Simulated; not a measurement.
# Ir: H interstitial (started 1.63 Å from the nearest host atom), symmetric start

The reference is an 8-atom supercell of Ir in the fcc (Cu type) structure (space group Fm-3m, No. 225; a = 3.8444 Å) at its relaxed geometry.

One thing is altered: one H atom is added in an open site, starting 1.63 Å from the nearest host atom, atoms relaxed at fixed cell.

Computed with r2SCAN, no spin-orbit coupling. k-mesh 8×8×8 (Γ-centred); smearing 0.05 eV (Fermi–Dirac).

The pressure grows by 8.6 GPa to 8.9 GPa and the largest displacement of a host atom from its site in the perfect cell amounts to 0.03 Å. The final site of the added atom is 6 Ir at 1.94–1.97 Å (octahedral).

The cell is small, so the values are those of an ordered compound at a high defect concentration; dilute-limit values will differ. The defect started on the symmetric site and kept its symmetry, so it may sit on a saddle. The final runs are not spin-polarised. The defect cell is not spin-polarised.
